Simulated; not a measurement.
Consider BeTe in the zinc blende structure (space group F-43m, No. 216; a = 5.664 Å). Axes: x, y, z lie along the cube axes.

Structures relaxed with PBE, no spin-orbit coupling.

Base:

Simulated powder pattern, Cu Kα1, λ = 1.54056 Å (kinematic, ideal powder, no thermal factors, no anomalous dispersion; the 8 strongest lines at most, above 2 %, up to 2θ = 90°):

| 2θ (°) | I/Imax (%) | hkl |
|---|---|---|
| 27.25 | 100 | (111) |
| 31.57 | 46 | (200) |
| 45.25 | 41 | (220) |
| 53.63 | 45 | (311) |
| 72.72 | 18 | (331) |
| 74.93 | 15 | (420) |
| 83.56 | 14 | (422) |
| 89.94 | 14 | (511) |

After one change:

Simulated powder pattern, Cu Kα1, λ = 1.54056 Å (kinematic, ideal powder, no thermal factors, no anomalous dispersion; the 8 strongest lines at most, above 2 %, up to 2θ = 90°):

```
2θ (°)  I/Imax (%)
------  ----------
27.37          100
31.33           16
31.90           30
45.31           27
45.73           13
53.38           15
54.12           29
72.87           12
```

### Question
Name the change that was made.
A) biaxial strain −1.00 %, plane normal [001], relaxed out of plane
B) biaxial strain −1.50 %, plane normal [001], relaxed out of plane
C) biaxial strain +2.50 %, plane normal [001], relaxed out of plane
D) biaxial strain −2.00 %, plane normal [001], relaxed out of plane

### Answer
A, biaxial strain −1.00 %, plane normal [001], relaxed out of plane. Its volume per atom is 22.42 Å³ against 22.71 Å³, and its space group is I-4m2 (No. 119).

No phonon test of stability was made.
